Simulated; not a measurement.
The reference is SnSe2 in the CdI2 type structure (space group P-3m1, No. 164; a = 3.8402 Å, c = 6.0066 Å; layered, stacked along the Cartesian z axis). Axes: x lies along a and z along c of the hexagonal cell.

Structures relaxed with PBE-D3(BJ), without spin-orbit coupling.

Base:

Simulated powder pattern, Co Kα, λ = 1.79026 Å (kinematic, ideal powder, no thermal factors, no anomalous dispersion; the 8 strongest lines at most, above 2 %, up to 2θ = 90°):

```
2θ (°)  I/Imax (%)    hkl
------  ----------  -----
17.14           31  (001)
35.84          100  (011)
47.36           52  (102)
55.57           32  (110)
62.91           15  (103)
67.91           16  (201)
75.95           13  (022)
80.47          7.8  (113)
```

After one change:

Simulated powder pattern, Co Kα, λ = 1.79026 Å (kinematic, ideal powder, no thermal factors, no anomalous dispersion; the 8 strongest lines at most, above 2 %, up to 2θ = 90°):

```json
[
 {"2θ (°)": "16.97", "I/Imax (%)": "33"},
 {"2θ (°)": "35.75", "I/Imax (%)": "100"},
 {"2θ (°)": "47.08", "I/Imax (%)": "53"},
 {"2θ (°)": "55.57", "I/Imax (%)": "32"},
 {"2θ (°)": "58.55", "I/Imax (%)": "7.9"},
 {"2θ (°)": "62.40", "I/Imax (%)": "16"},
 {"2θ (°)": "67.86", "I/Imax (%)": "16"},
 {"2θ (°)": "75.74", "I/Imax (%)": "13"}
]
```

Task: Name the change that was made.
(A) uniaxial strain ε_zz = +1.50 %
(B) uniaxial strain ε_zz = −2.50 %
(C) uniaxial strain ε_zz = +2.00 %
(D) uniaxial strain ε_zz = +1.00 %

Result: D, uniaxial strain ε_zz = +1.00 %. Its volume per atom is 25.83 Å³ against 25.57 Å³, and its space group is P-3m1 (No. 164).

No phonon test of stability was made.
